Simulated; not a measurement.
**Surface dipole against coverage: Cl on fcc Au (100)**

One Cl atom in each cell of a four-layer, unreconstructed slab of fcc Au (100), started at a fourfold hollow site; the adatom and the upper two layers relax, with a dipole correction. Symmetry keeps the adatom from moving sideways, so the hollow isn't shown to be its most stable site. Δφ is the change of the top face's work function against the clean slab's 5.06 eV. By the Helmholtz relation an adatom's dipole is μ = |Δφ|/(0.377 eV × n) in debye, for n adatoms per nm². In Topping's model neighbouring dipoles depolarise each other, so that 1/μ = (1 + 9α·n^(3/2))/μ0 is a line in x = n^(3/2). Method: PBE (plane waves to 420 eV, PAW). All cells sample the k points of the 1×1 cell's 12×12×1 mesh, with Fermi-Dirac smearing of 0.1 eV (energies taken to zero smearing), without spin polarisation or spin-orbit coupling.

```csv
cell,x (nm⁻³),1/μ (1/D),n (nm⁻²),Δφ (eV)
4×3,0.94,1.572,0.96,+0.23
3×3,1.47,1.676,1.29,+0.29
4×2,1.75,1.561,1.45,+0.35
3×2,2.68,1.652,1.93,+0.44
2×2,4.91,1.701,2.89,+0.64
1×1,39.36,?,11.57,?
```

### Question
Using a straight line, estimate the missing 1/μ at x = 39.36 from the other rows, showing the fit.

### Answer
With u = x - 2.4, the rows have u = -1.4600, -0.9300, -0.6500, 0.2800, 2.5100. Means: u -0.050000, 1/μ 1.6324. About the means, the sum of products is 0.27172 and the sum of squares of u is 9.7850; the slope is their ratio. Least squares gives 1/μ = 1.6338 + 0.02777·u. Residuals (row less fit): -0.0213, 0.0680, -0.0547, 0.0104, -0.0025; standard error 0.0523 (degrees of freedom: 3). At x = 0 the line gives 1/μ0 = 1.567, so a lone adatom carries about 0.6 D, its negative end outward; slope over intercept is 9α, which puts α at roughly 2.0 Å³, a figure that hangs on Δφ's last digit. At the withheld row, u = 36.9600, so 1/μ = 1.6338 + 0.02777 × 36.9600 = 2.6602 1/D. The calculation gives 2.776 1/D, 0.1158 1/D above the prediction (9.5 % of the range of 1/μ in the table). The row lies far outside the fitted rows, so this is a long extrapolation. The fitted rows' scatter is comparable with their trend, which leaves the slope poorly fixed: the close agreement is partly luck and no test of Topping's model at full coverage.

The model takes a square or triangular net of point dipoles; the 4×2, 3×2 and 4×3 nets are stretched, and dense layers bond among themselves. Chains in 3×1 and 2×1 cells were run too and aren't shown. Only series are tabulated where Δφ keeps its sign and exceeds 0.12 eV, and the fitted rows scatter about the line by under a tenth of the table's range (standard error).

As a change of work function, the prediction is 0.377 × 11.57/2.660 = 1.64 eV in size, against 1.57 eV from the run.

Each row is one calculation, so residuals can be the form's limits or numerical noise.
